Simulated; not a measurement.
## The (10-10) surface of bulk 2H MoSe2 in its 1x1 cell (cut with top plane Mo + 2 Se, bottom plane Mo + 2 Se), outermost plane spacing 0.95 Å in the ideal cut

Computed with PBE with D3(BJ) dispersion (plane waves to 420 eV, PAW).

Model: 30-atom slab, Mo10Se20, 12.3 Å thick at the start, 8x2x1 mesh, Fermi-Dirac 0.025 eV, dipole correction, all atoms relaxed; start symmetry kept, larger cells not searched; no spin (no spin-polarised run to compare, though such a face may carry moments), no spin-orbit, no U. The slab shows no gap on its mesh.

```json
{
  "surface energy (mean of both faces)": "1.86 J/m²",
  "surface_energy_before_relaxation": "1.92 J/m²",
  "work_function_of_the_top_face": "4.76 eV",
  "ionisation potential (bulk valence edge below the top vacuum level)": "4.92 eV",
  "energy_released_by_relaxation": "0.30 eV",
  "cost": "very roughly 60 core-minutes"
}
```
